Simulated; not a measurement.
Start from AlN in the zinc blende structure (space group F-43m, No. 216; a = 4.4032 Å). Axes: x, y, z lie along the cube axes.

Modification: the cell is stretched by 1.00 % along z with no lateral relaxation, atoms relaxed at fixed cell.

Calculations: Kohn–Sham DFT with the PBE functional, run with PAW and 420 eV plane waves, without spin-orbit coupling.

Q: Give the band edges at the high-symmetry points of the new zone, measured from its valence-band maximum.

A: 
```json
[
 {"point": "Γ", "valence edge (eV)": "0.00", "conduction edge (eV)": "3.87"},
 {"point": "X", "valence edge (eV)": "-1.77", "conduction edge (eV)": "3.28"},
 {"point": "P", "valence edge (eV)": "-2.62", "conduction edge (eV)": "5.89"},
 {"point": "N", "valence edge (eV)": "-0.45", "conduction edge (eV)": "7.06"},
 {"point": "M", "valence edge (eV)": "-1.69", "conduction edge (eV)": "3.32"},
 {"point": "S", "valence edge (eV)": "-1.29", "conduction edge (eV)": "5.19"},
 {"point": "S₀", "valence edge (eV)": "-1.29", "conduction edge (eV)": "5.19"},
 {"point": "R", "valence edge (eV)": "-2.63", "conduction edge (eV)": "5.98"},
 {"point": "G", "valence edge (eV)": "-2.63", "conduction edge (eV)": "5.98"}
]
```

The gap is 3.28 eV, indirect, Γ → X.

The cells carry an imposed strain or load. Stability against distortions was not tested. This is not the structure that AlN has at room temperature and ambient pressure. Labels are those of the standard path for the cell's own space group.
